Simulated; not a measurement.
An input (Kohn–Sham DFT with the PBE functional, run with PAW and 420 eV plane waves, without spin-orbit coupling):

Input:
```yaml
crystal:
  lattice:
    - [7.0513509853, 0, 0]
    - [0, 7.0513509853, 0]
    - [3.5256754927, -3.5256754927, 4.0776156589]
  atoms:
    - { symbol: Ge, position: [0.5, 0.5, 0] }
    - { symbol: Ag, position: [0.25, 0.25, 0.5] }
    - { symbol: Ag, position: [0.75, 0.75, 0.5] }
    - { symbol: S, position: [0.8456860888, 0.1543139112, 0.6879291127] }
    - { symbol: S, position: [0.1543139112, 0.4663847985, 0.3120708873] }
    - { symbol: S, position: [0.4663847985, 0.5336152015, 0.6879291127] }
    - { symbol: S, position: [0.5336152015, 0.8456860888, 0.3120708873] }
    - { symbol: Ba, position: [0, 0, 0] }
basis: { ecutwfc: 420, ecutrho_ratio: 4, xc_grid: 2, fft_grid_basis: typed }
kpoints: { mp_grid: { grid: [7, 7, 7] } }
hamiltonian:
  xc: pbe
  dispersion: none
  pseudopotentials: { kind: paw }
scf: { occupations: { method: fermi_dirac, width: 0.05 } }
relax: { f_tol: 0.005, max_steps: 50, cell: { stress_tol: 0.01, fix: [a, b, gamma] } }
output: { forces: true, stress: true }
checkpoint: { write: state.ck, write_every: 1000 }
```

Problem. Which symmetry and how many k-points will the program report, and about how many plane waves at Γ?

Solution. Space group I-42m (ITA 121) with 8 operations, k-points 40 of 343, and 3945 plane waves at Γ.

Problem. And the final pressure?

Solution. -1.47 GPa (compression positive).

The cells carry an imposed strain or load. No phonon test of stability was made. The cell was made from BaAg₂GeS₄ (space group I-42m, No. 121) by this change: biaxial strain +3.00 %, plane normal [001], relaxed out of plane.
